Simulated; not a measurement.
Antifluorite Na2O, treated with r²SCAN+rVV10 (plane waves, PAW).

Run with plane-wave cutoff 560 eV, 10×10×10 k mesh, Fermi–Dirac smearing 0.01 eV, scalar-relativistic PAW data made under PBE.

Properties against volume:

| V (Å³/atom) | P (GPa) | direct gap at Γ (eV) | smallest gap on the k mesh (eV) |
|---|---|---|---|
| 12.875 | 3.83 | 2.882 | 2.869 |
| 13.149 | 2.41 | 2.789 | 2.778 |
| 13.423 | 1.14 | 2.700 | 2.691 |
| 13.697 | 0.00 | 2.615 | 2.607 |
| 13.971 | -1.02 | 2.535 | 2.527 |
| 14.245 | -1.95 | 2.457 | 2.450 |
| 14.519 | -2.77 | 2.382 | 2.376 |

A straight line through the gaps at Γ against ln V gives a volume deformation potential dE_g(Γ)/d ln V of -4.2 eV: the gap at Γ widens under compression.

The program is a first-principles code.
